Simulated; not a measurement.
Surface energy of the (11-23) surface of hcp Cd in its 1x1 cell, outermost plane spacing 0.59 Å in the ideal cut, worked from total energies, which count from the potentials' own zero.

The numbers are results of PBE (plane waves to 420 eV, PAW), not measurements.

Set-up: 18 atoms, 10.1 Å thick at the start (thin: gaps and levels are the slab's own); mesh 8x5x1; 0.1 eV smearing; dipole correction on; all atoms relaxed, moving by up to 1.3 Å (the five outermost planes at each face flatten into nearly one layer and inner atoms shift too, so the energy is that of a rebuilt thin slab, not of a bulk-like (11-23) termination); held to the start's symmetry, so lower structures may exist; no spin, no spin-orbit, no U.

| quantity | value |
|---|---|
| slab, Cd18 | -148578.3885 eV |
| bulk cell, Cd2, on the slab's in-plane mesh | -16508.9002 eV |
| area of one face | 38.400 Å² |

Task: What surface energy follows, as the mean over the slab's two faces?

Result: the slab holds N = 9 bulk cells, so E(slab) − N·E(bulk) = 1.713 eV. Divided by 2A = 76.80 Å² this is 22.3 meV/Å², and with 1 eV/Å² = 16.02 J/m², γ = 0.36 J/m² for this rebuilt slab.
